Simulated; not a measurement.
Surface energy of the (0001) surface of hcp Ru in its 1x1 cell, outermost plane spacing 2.15 Å in the ideal cut, worked from total energies, which count from the potentials' own zero.

Method: PBE (plane waves to 420 eV, PAW).

Model: 6-atom slab, 10.7 Å thick at the start, 16x16x1 mesh, Fermi-Dirac 0.1 eV, dipole correction, all atoms relaxed; held to the start's symmetry, so lower structures may exist; no spin, no spin-orbit, no U.

```csv
quantity,value
"slab, Ru6",-35270.0405 eV
"bulk cell, Ru2, on the slab's in-plane mesh",-11757.3782 eV
area of one face,6.414 Å²
```

### Question
What surface energy follows, as the mean over the slab's two faces?

### Answer
the slab holds N = 3 bulk cells, so E(slab) − N·E(bulk) = 2.094 eV. Divided by 2A = 12.83 Å² this is 163.3 meV/Å², and with 1 eV/Å² = 16.02 J/m², γ = 2.62 J/m².
